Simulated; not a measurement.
For BN (R3m, No. 160, 2 atoms in the cell; start mp-13150; a measured phase of this formula has another space group), LDA (plane waves, PAW) gives:

```
Quantity             Result
------------------  -------
lattice constant a  2.489 Å
c axis length       9.682 Å
```

### Question
What does HSE06 (plane waves, PAW) give for the same quantities?

### Answer

- lattice constant a: 2.495 Å (rises by 0.2 %)
- lattice parameter c: 12.139 Å (increases by 25 %)

Changes are worked out from the printed values.

Unless a cell is named, each level is at its own relaxed cell (LDA 8.66, HSE06 10.91 Å³/atom).

Caveats: the relaxation could not lower the start's symmetry, so the cell can be a saddle point above a distorted one (HSE06). The program's density-functional and Hartree–Fock values are scalar-relativistic unless marked +SOC, with PAW data made under PBE.

A start named mp-… is a Materials Project structure, which need not be a measured phase.
